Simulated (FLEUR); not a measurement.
# The density cutoff Gmax converged on SrF2 (I4mm, 3 atoms in the cell)

```
SrF2
1.0
    0.00000     2.88550     2.88550
    2.88550     0.00000     2.88550
    2.88550     2.88550     0.00000
Sr F
1 2
Cartesian
  0.00000   0.00000   0.05000
  1.44275   1.44275   1.44275
  4.32825   4.32825   4.32825
```

Base method: FLEUR with PBE, all-electron FLAPW (FLEUR), scalar-relativistic valence.

Base settings: Kmax = 4 1/bohr; GmaxXC = 20 1/bohr; xcFunctional = pbe; jspins = 1; l_soc = F; mode = hist; fermiSmearingEnergy = 0.00073499 Htr; mesh (inpgen div1-3) = 3 3 3; inpgen gamma flag = false; Gmax = 20 1/bohr.

**The density cutoff**

Moved along: GmaxXC.

The second cell is the first with its lattice scaled by 0.98.

The mesh stays at the base's, so the ladder's end is converged at best in this setting alone.

Only quantities that move along the ladder and can be compared are tabulated; the gap is left out on so coarse a mesh.

| Gmax | free energy less the last step's (meV/atom) | energy of the compressed cell less the first (meV/atom) |
|---|---|---|
| 8 1/bohr | 0.13 | 36.03 |
| 8.9 1/bohr | 0.57 | 36.17 |
| 9.8 1/bohr | -0.36 | 36.76 |
| 11.3 1/bohr | -0.11 | 36.11 |
| 12.6 1/bohr | -0.05 | 36.11 |
| 13.9 1/bohr | -0.01 | 36.10 |
| 16 1/bohr | 0.01 | 36.12 |
| 20 1/bohr | 0.00 | 36.12 |

Coarsest Gmax that holds the energy of the compressed cell less the first within 0.2 meV/atom of the last step, with all finer ones: 11.3 1/bohr; the step before is off by 0.64 meV/atom.

Coarsest Gmax that holds the free energy within 0.5 meV/atom of the last step, with all finer ones: 9.8 1/bohr; the step before is off by 0.57 meV/atom.

**The same density cutoff, Gmax, at other steps**

Moved along: GmaxXC.

The mesh stays at the base's, so the ladder's end is converged at best in this setting alone.

Only quantities that move along the ladder and can be compared are tabulated; the gap is left out on so coarse a mesh.

```tsv
Gmax	free energy less the last step's (meV/atom)
8.8 1/bohr	0.54
10 1/bohr	-0.35
12 1/bohr	-0.12
14 1/bohr	-0.01
18 1/bohr	0.00
20 1/bohr	0.00
```

Coarsest Gmax that holds the free energy within 0.5 meV/atom of the last step, with all finer ones: 10 1/bohr; the step before is off by 0.54 meV/atom.

On the base run: the starting cell has typed, rounded lattice constants, without a prior relaxation at this level. Its lattice was rescaled by up to half a per cent. One atom was moved a little off its site on purpose. Values depend on the basis (sphere radii, cutoffs, local orbitals), which need not be converged.
